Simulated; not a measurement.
# A constructed model of the (111) surface of fcc Rh, a pseudomorphic layer of Ga in the host's stacking (bottom of the slab: a bare face, its two planes held)

Level of theory: PBE (plane waves to 420 eV, PAW).

Model: 7-atom slab, 13.3 Å thick at the start with caps and adatoms (thin: gaps and levels are the slab's own), 16x16x1 mesh, Fermi-Dirac 0.1 eV, dipole correction, 2 atoms held, the rest relaxed; symmetry of the start imposed; no spin, no spin-orbit, no U. It is one candidate, not shown to be the stable structure of the face.

```json
{
  "work_function_of_the_top_face": "4.45 eV",
  "energy_released_by_relaxation": "0.016 eV",
  "cost": "around 70 core-seconds (rough)"
}
```
